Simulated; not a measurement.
**Cu3N: alloy series**

The reference is Cu₃N (space group Pm-3m, No. 221; a = 3.765 Å).

The other end (x = 1) is Cu3P in the anti-ReO3 type structure (space group Pm-3m, No. 221; a hypothetical phase, not in the database extracts checked): 20.12 Å³/atom, gap 0.39 eV; this end may not be an ambient phase.

P replaces a fraction x of N; each row is one arrangement (x, atoms in the cell, starting space group or random), fully relaxed.

Method: PBEsol (PAW, without spin-orbit coupling).

Notes on the quantities. mixing energy: to 0.01 eV only: unlike meshes or grids; against an end that may be hypothetical; deviation of the volume from the linear: Vegard-type) interpolation.

| case | shortest interatomic distance | mixing energy | density | deviation of the volume from the linear |
|---|---|---|---|---|
| base | 1.882 Å | – | 6.37 g/cm³ | – |
| x(P) = 0.333, 12 atoms, P-3m1 | 1.871 Å | -0.01 eV/atom | 5.75 g/cm³ | -2.7 % |
| x(P) = 0.5, 8 atoms, P4/mmm (arrangement B) | 1.868 Å | +0.06 eV/atom | 5.32 g/cm³ | -0.5 % |
| x(P) = 0.5, 8 atoms, P4/mmm (arrangement A) | 1.838 Å | +0.13 eV/atom | 5.26 g/cm³ | +0.4 % |
| x(P) = 0.5, 8 atoms, Fm-3m | [?] | +0.01 eV/atom | 5.37 g/cm³ | [?] |
| x(P) = 0.667, 12 atoms, Cmmm | 1.879 Å | -0.05 eV/atom | 5.68 g/cm³ | -11.6 % |
| x(P) = 0.667, 12 atoms, P4/mmm | 1.873 Å | -0.06 eV/atom | 5.68 g/cm³ | -11.6 % |

Problem. Complete the table.

Solution. 
- x(P) = 0.5, 8 atoms, Fm-3m, shortest interatomic distance: 1.892 Å
- x(P) = 0.5, 8 atoms, Fm-3m, deviation of the volume from the linear: -1.5 %

Each cell is one ordered arrangement of few atoms, which overstates ordering effects compared with a random alloy. Whether these cells are dynamically stable was not tested. All final runs are without spin polarisation. Cu9P2N has a high density of states at the Fermi level and may be magnetic at this level. Under x(P) = 0.667, 12 atoms, Cmmm and x(P) = 0.667, 12 atoms, P4/mmm the cell changed shape so far that it is another structure. A zero or small gap of Cu9PN2, Cu3N and Cu6PN can be the functional's error rather than a property of the material.
